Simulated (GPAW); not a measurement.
Convergence study of the plane-wave cutoff for Re (P-3m1, 2 atoms in the cell)

```
Re
1.0
    1.37310    -2.37828     0.00000
    1.37310     2.37828     0.00000
    0.00000     0.00000     4.43770
Re
2
Direct
  0.33333   0.66667   0.26127
  0.66667   0.33333   0.75000
```

Method of the run: PBE, GPAW PAW datasets PBE (gpaw-data 1.0.1) (plane waves; GPAW).

Base settings: mode = pw; ecut = 600 eV; xc = PBE; kpts = 5 5 3; mesh shift (steps) = 0 0 0; occupations.name = methfessel-paxton; occupations.width = 0.1 eV; occupations.order = 0; nbands = -8; convergence.forces = 0.001 eV/Å.

The second cell is the first with its lattice scaled by 0.98.

The mesh stays at the base's, so the ladder's end is converged at best in this setting alone.

Only quantities that move along the ladder and can be compared are tabulated.

The count of work is k-points × plane waves × bands × iterations; it is no time. 

The starting cell has typed, rounded lattice constants, without a prior relaxation at this level. Its lattice was rescaled by up to half a per cent. One atom was moved a little off its site on purpose. Spin polarisation is off. In the base run, with a pressure of about 10 GPa the cell is away from its equilibrium volume at this level. Without a gap this mesh is coarse (it stands for a supercell whose shortest vector is 13 Å).

Steps (ecut): 210 eV; 240 eV; 270 eV; 300 eV; 330 eV; 360 eV; 420 eV; 480 eV; 540 eV; 600 eV; 660 eV; 720 eV; 810 eV; 900 eV; 1050 eV; 1200 eV; 1440 eV.

Question: What is the coarsest ecut that holds the free energy within 2 meV/atom of the last step, with all finer ones?

Answer: 600 eV, at 0.32 of the last step's count of work; the step before is off by 2.8 meV/atom.

Question: What is the coarsest ecut that holds the pressure within 1 GPa of the last step, with all finer ones?

Answer: 480 eV, at 0.21 of the last step's count of work; the step before is off by 1.3 GPa.

Question: What is the coarsest ecut that holds the forces within 0.02 eV/Å of the last step, with all finer ones?

Answer: 270 eV, at 0.10 of the last step's count of work; the step before is off by 0.036 eV/Å.

| ecut | free energy less the last step's (meV/atom) | energy of the compressed cell less the first (meV/atom) | pressure (GPa) | largest difference of a force vector from the last step's (eV/Å) | count of work / last |
|---|---|---|---|---|---|
| 210 eV | 353.44 | 127.52 | 5.79 | 0.029 | 0.093 |
| 240 eV | 262.45 | 125.36 | 5.27 | 0.036 | 0.089 |
| 270 eV | 197.20 | 121.66 | 5.67 | 0.004 | 0.10 |
| 300 eV | 149.37 | 121.76 | 5.89 | 0.018 | 0.12 |
| 330 eV | 101.87 | 122.83 | 6.41 | 0.006 | 0.12 |
| 360 eV | 64.91 | 123.96 | 7.21 | 0.007 | 0.16 |
| 420 eV | 25.95 | 121.65 | 8.30 | 0.001 | 0.24 |
| 480 eV | 8.63 | 121.52 | 9.01 | 0.002 | 0.21 |
| 540 eV | 2.76 | 121.34 | 9.35 | 0.002 | 0.27 |
| 600 eV | 0.68 | 121.49 | 9.50 | 0.000 | 0.32 |
| 660 eV | 0.15 | 121.45 | 9.57 | 0.000 | 0.28 |
| 720 eV | 0.06 | 121.43 | 9.57 | 0.001 | 0.35 |
| 810 eV | 0.03 | 121.44 | 9.58 | 0.005 | 0.40 |
| 900 eV | 0.03 | 121.43 | 9.58 | 0.000 | 0.47 |
| 1050 eV | 0.02 | 121.43 | 9.58 | 0.001 | 0.73 |
| 1200 eV | 0.01 | 121.43 | 9.57 | 0.001 | 0.96 |
| 1440 eV | 0.00 | 121.44 | 9.58 | 0.000 | 1.0 |

The energy difference between the two cells stays within 1 meV/atom of the last step's from 420 eV on, the total only from 600 eV on: much of the error is common to both cells and cancels.

At the lowest cutoff the pressure lies 3.8 GPa under the last step's, the usual sign of Pulay stress in an incomplete plane-wave basis.
